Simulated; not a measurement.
CdI2: response to strain

The parent structure is CdI2 in the CdI2 type structure (space group P-3m1, No. 164; layered, stacked along the Cartesian z axis).

```xyz
3
Lattice="4.1527 0.0000 0.0000 -2.0764 3.5963 0.0000 0.0000 0.0000 6.5508" Properties=species:S:1:pos:R:3 pbc="T T T"
Cd     0.0000     0.0000     0.0000
I      2.0764     1.1988     1.7110
I      0.0000     2.3976     4.8398
```

Cartesian axes are those of the cell as printed.

Strains are applied to the cell and any free atomic positions relax; under biaxial strain the out-of-plane vector relaxes too.

All numbers come from PBEsol-D3(BJ), PAW, 420 eV (without spin-orbit coupling).

| case | band gap | out-of-plane strain | width of the top valence band |
|---|---|---|---|
| base | 2.17 eV | – | 1.54 eV |
| biaxial strain −2.50 %, plane normal [001], relaxed out of plane | 1.98 eV | +2.08 % | 1.75 eV |
| biaxial strain −2.00 %, plane normal [001], relaxed out of plane | 2.03 eV | +1.67 % | 1.70 eV |
| biaxial strain −1.00 %, plane normal [001], relaxed out of plane | 2.12 eV | +0.86 % | 1.61 eV |
| biaxial strain −0.50 %, plane normal [001], relaxed out of plane | 2.15 eV | +0.43 % | 1.57 eV |
| biaxial strain +0.50 %, plane normal [001], relaxed out of plane | 2.17 eV | -0.43 % | 1.54 eV |
| biaxial strain +1.50 %, plane normal [001], relaxed out of plane | 2.15 eV | -1.31 % | 1.55 eV |
| biaxial strain +2.00 %, plane normal [001], relaxed out of plane | 2.14 eV | -1.78 % | 1.55 eV |
| biaxial strain +2.50 %, plane normal [001], relaxed out of plane | 2.13 eV | -2.23 % | 1.56 eV |
| biaxial strain +3.00 %, plane normal [001], relaxed out of plane | 2.09 eV | -2.70 % | 1.57 eV |

Spin-orbit coupling, missing from the scalar runs, can matter with I. Stability against distortions was not tested.
